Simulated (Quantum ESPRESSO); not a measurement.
Worked example: self-consistent single point of Fe3Mo (P6_3/mmc, 8 atoms in the cell) in Quantum ESPRESSO

Method: LDA (PZ), PSlibrary PAW (LDA) pseudopotentials (plane waves; Quantum ESPRESSO).

This input was run:

```fortran
&CONTROL
   calculation = 'scf'
   prefix = 'run'
   outdir = './tmp/'
   pseudo_dir = './'
   tprnfor = .true.
   tstress = .true.
/
&SYSTEM
   ibrav = 0
   celldm(1) = 9.6923675254
   nat = 8
   ntyp = 2
   ecutwfc = 55
   ecutrho = 330
   occupations = 'smearing'
   smearing = 'cold'
   degauss = 0.0073499
   nspin = 2
   starting_magnetization(1) = 0.500
/
&ELECTRONS
   conv_thr = 1.0e-11
   mixing_beta = 0.4
/
ATOMIC_SPECIES
Fe    55.8450  Fe.pz-n-kjpaw_psl.1.0.0.UPF
Mo    95.9500  Mo.pz-spn-kjpaw_psl.1.0.0.UPF
ATOMIC_POSITIONS {crystal}
Fe    0.1607900000    0.3215800000    0.2500000000
Fe    0.8392100000    0.6784200000    0.7500000000
Fe    0.8392100000    0.1607900000    0.7500000000
Fe    0.1607900000    0.8392100000    0.2500000000
Fe    0.6784200000    0.8392100000    0.2500000000
Fe    0.3215800000    0.1607900000    0.7500000000
Mo    0.3333333333    0.6666666667    0.7500000000
Mo    0.6666666667    0.3333333333    0.2500000000
K_POINTS {automatic}
6 6 7  0 0 0
CELL_PARAMETERS {alat}
   1.0000000000     0.0000000000     0.0000000000
  -0.5000000000     0.8660254038     0.0000000000
   0.0000000000     0.0000000000     0.8011807394
```

Log, with long lists cut:

```
     file Fe.pz-n-kjpaw_psl.1.0.0.UPF: wavefunction(s)  4S 4P 3D renormalized
     file Mo.pz-spn-kjpaw_psl.1.0.0.UPF: wavefunction(s)  4S 4D renormalized
     Message from routine setup:
     using ibrav=0 with symmetry is DISCOURAGED, use correct ibrav instead
     G-vector sticks info
     --------------------
     sticks:   dense  smooth     PW     G-vecs:    dense   smooth      PW
     Sum        2125    1417    421                63789    34849    5395

     bravais-lattice index     =            0
     lattice parameter (alat)  =       9.6924  a.u.
     unit-cell volume          =     631.7580 (a.u.)^3
     number of atoms/cell      =            8
     number of atomic types    =            2
     number of electrons       =        76.00
     number of Kohn-Sham states=           46
     kinetic-energy cutoff     =      55.0000  Ry
     charge density cutoff     =     330.0000  Ry
     scf convergence threshold =      1.0E-11
     mixing beta               =       0.4000
     number of iterations used =            8  plain     mixing
     Exchange-correlation= SLA  PZ   NOGX NOGC
                           (   1   1   0   0   0   0   0)

     crystal axes: (cart. coord. in units of alat)
               a(1) = (   1.000000   0.000000   0.000000 )
               a(2) = (  -0.500000   0.866025   0.000000 )
               a(3) = (   0.000000   0.000000   0.801181 )

     reciprocal axes: (cart. coord. in units 2 pi/alat)
               b(1) = (  1.000000  0.577350 -0.000000 )
               b(2) = (  0.000000  1.154701  0.000000 )
               b(3) = (  0.000000 -0.000000  1.248158 )

     ./Fe.pz-n-kjpaw_psl.1.0.0.UPF
     Pseudo is Projector augmented-wave + core cor, Zval =  8.0
     Shape of augmentation charge: PSQ
     Using radial grid of 1191 points,  6 beta functions with:
     Q(r) pseudized with 0 coefficients

     ./Mo.pz-spn-kjpaw_psl.1.0.0.UPF
   [... lines left out ...]
         1        Fe     tau(   1) = (   0.0000000   0.2784964   0.2002952  )
         2        Fe     tau(   2) = (   0.5000000   0.5875290   0.6008856  )
         3        Fe     tau(   3) = (   0.7588150   0.1392482   0.6008856  )
         4        Fe     tau(   4) = (  -0.2588150   0.7267772   0.2002952  )
         5        Fe     tau(   5) = (   0.2588150   0.7267772   0.2002952  )
         6        Fe     tau(   6) = (   0.2411850   0.1392482   0.6008856  )
         7        Mo     tau(   7) = (  -0.0000000   0.5773503   0.6008856  )
         8        Mo     tau(   8) = (   0.5000000   0.2886751   0.2002952  )

     number of k points=    28  Marzari-Vanderbilt smearing, width (Ry)=  0.0073
                       cart. coord. in units 2pi/alat
        k(    1) = (   0.0000000   0.0000000   0.0000000), wk =   0.0039683
        k(    2) = (   0.0000000   0.0000000   0.1783083), wk =   0.0079365
        k(    3) = (   0.0000000   0.0000000   0.3566165), wk =   0.0079365
   [... 25 lines left out ...]

     Dense  grid:    63789 G-vectors     FFT dimensions: (  60,  60,  48)

     Smooth grid:    34849 G-vectors     FFT dimensions: (  45,  45,  40)

     Initial potential from superposition of free atoms

     starting charge      75.9961, renormalised to      76.0000
     Self-consistent Calculation

     iteration #  1     ecut=    55.00 Ry     beta= 0.40
     Davidson diagonalization with overlap
     ethr =  1.00E-02,  avg # of iterations =  2.0

     total energy              =   -1533.96057270 Ry
     estimated scf accuracy    <       0.97685473 Ry

     total magnetization       =    11.62 Bohr mag/cell
     absolute magnetization    =    13.04 Bohr mag/cell

     iteration #  2     ecut=    55.00 Ry     beta= 0.40
     Davidson diagonalization with overlap
     ethr =  1.29E-03,  avg # of iterations =  5.2

     total energy              =   -1534.03743543 Ry
     estimated scf accuracy    <       4.14797681 Ry

     total magnetization       =     8.18 Bohr mag/cell
     absolute magnetization    =     9.73 Bohr mag/cell

     iteration #  3     ecut=    55.00 Ry     beta= 0.40
     Davidson diagonalization with overlap
     ethr =  1.29E-03,  avg # of iterations =  2.5

     total energy              =   -1534.34169139 Ry
     estimated scf accuracy    <       0.30238820 Ry

   [... lines left out ...]

     iteration # 26     ecut=    55.00 Ry     beta= 0.40
     Davidson diagonalization with overlap
     ethr =  1.73E-13,  avg # of iterations =  3.7

     total energy              =   -1534.59858126 Ry
     estimated scf accuracy    <          2.4E-11 Ry

     total magnetization       =     2.29 Bohr mag/cell
     absolute magnetization    =     2.84 Bohr mag/cell

     iteration # 27     ecut=    55.00 Ry     beta= 0.40
     Davidson diagonalization with overlap
     ethr =  1.00E-13,  avg # of iterations =  1.1

     Magnetic moment per site  (integrated on atomic sphere of radius R)
     atom   1 (R=0.199)  charge=  6.6000  magn=  0.4194
     atom   2 (R=0.199)  charge=  6.6000  magn=  0.4194
     atom   3 (R=0.199)  charge=  6.6000  magn=  0.4194
     atom   4 (R=0.199)  charge=  6.6000  magn=  0.4194
     atom   5 (R=0.199)  charge=  6.6000  magn=  0.4194
     atom   6 (R=0.199)  charge=  6.6000  magn=  0.4194
     atom   7 (R=0.206)  charge= 11.2731  magn= -0.1117
     atom   8 (R=0.206)  charge= 11.2731  magn= -0.1117
     End of self-consistent calculation

 ------ SPIN UP ------------

          k = 0.0000 0.0000 0.0000 (  4375 PWs)   bands (ev):

   -44.2348 -44.2264 -18.4526 -18.4526 -18.3992 -18.3988 -18.3988 -18.3475
     8.1947  11.3603  11.7778  11.7778  11.8364  11.8364  12.0929  12.0929
    12.1819  12.7556  12.7619  14.4389  14.5450  14.7232  14.7232  14.8368
    14.8368  14.8795  14.8795  15.0142  15.0142  15.0405  15.2573  15.3562
    15.3562  15.3825  15.3825  15.7357  15.7482  15.7482  16.9692  17.1506
    17.1518  17.2739  18.0474  18.0474  18.1174  18.1174

          k = 0.0000 0.0000 0.1783 (  4363 PWs)   bands (ev):

   -44.2343 -44.2265 -18.4495 -18.4495 -18.4010 -18.4010 -18.3990 -18.3525
     8.4153  11.3513  11.4313  11.4313  11.8081  11.8081  12.2820  12.4069
    12.6765  12.6765  13.2814  13.9051  13.9051  13.9184  14.6476  14.8120
    14.8120  14.8439  14.8439  14.8807  15.2508  15.2508  15.3541  15.3541
    15.7336  15.9007  15.9007  16.0301  16.0870  16.0870  16.6401  16.9493
    17.0117  17.1422  18.0420  18.0420  18.1077  18.1077

   [... 26 blocks of this kind left out ...]

 ------ SPIN DOWN ----------

          k = 0.0000 0.0000 0.0000 (  4375 PWs)   bands (ev):

   -44.3121 -44.3038 -18.5341 -18.5341 -18.4805 -18.4805 -18.4800 -18.4285
     8.2501  11.4621  11.9277  11.9277  11.9455  11.9455  12.2292  12.2292
    12.3774  12.9947  13.1116  14.5594  14.8599  14.9795  14.9795  15.1196
    15.1196  15.1735  15.1735  15.2107  15.2107  15.2705  15.6545  15.6545
    15.6950  15.7200  15.7200  15.8967  16.1375  16.1375  17.3301  17.3411
    17.5151  17.5193  18.2534  18.2534  18.3818  18.3818

          k = 0.0000 0.0000 0.1783 (  4363 PWs)   bands (ev):

   -44.3116 -44.3039 -18.5310 -18.5310 -18.4827 -18.4827 -18.4797 -18.4336
     8.4707  11.4571  11.5474  11.5474  11.9496  11.9496  12.4847  12.6973
    12.8091  12.8091  13.5777  14.0911  14.0911  14.1162  14.9638  15.1077
    15.1077  15.1640  15.2006  15.2006  15.5635  15.5635  15.6850  15.6850
    15.8849  16.3001  16.3001  16.3008  16.3008  16.3220  16.7233  17.3115
    17.3731  17.5065  18.2687  18.2687  18.3435  18.3435

   [... lines left out ...]
     the Fermi energy is    16.2614 ev
!    total energy              =   -1534.59858126 Ry
   [... lines left out ...]
     xc contribution           =    -220.11892947 Ry
     ewald contribution        =    -504.66073562 Ry
     one-center paw contrib.   =    -899.72727705 Ry

     total magnetization       =     2.29 Bohr mag/cell
     absolute magnetization    =     2.84 Bohr mag/cell

     convergence has been achieved in  27 iterations

     Forces acting on atoms (cartesian axes, Ry/au):

     atom    1 type  1   force =     0.00000000   -0.00256998   -0.00000000
     atom    2 type  1   force =     0.00000000    0.00256998    0.00000000
     atom    3 type  1   force =     0.00222567   -0.00128499   -0.00000000
     atom    4 type  1   force =    -0.00222567    0.00128499   -0.00000000
     atom    5 type  1   force =     0.00222567    0.00128499    0.00000000
     atom    6 type  1   force =    -0.00222567   -0.00128499    0.00000000
     atom    7 type  2   force =     0.00000000    0.00000000    0.00000000
     atom    8 type  2   force =     0.00000000    0.00000000    0.00000000

     Total force =     0.006295     Total SCF correction =     0.000004

          total   stress  (Ry/bohr**3)                   (kbar)     P=     -193.99
  -0.00131807   0.00000000  -0.00000000         -193.89        0.00       -0.00
   0.00000000  -0.00131807  -0.00000000            0.00     -193.89       -0.00
  -0.00000000  -0.00000000  -0.00132009           -0.00       -0.00     -194.19

   JOB DONE.
```

The run converged in 27 iterations.

The starting cell comes from a database of computed structures (which also holds hypothetical and non-ambient phases and stackings), without a prior relaxation at this level. The moments shrank to a small part of their start, a low-spin state that need not be the lowest. With a pressure of about -19 GPa the cell is away from its equilibrium volume at this level.

Cost on one core of a shared machine: roughly 20 min.
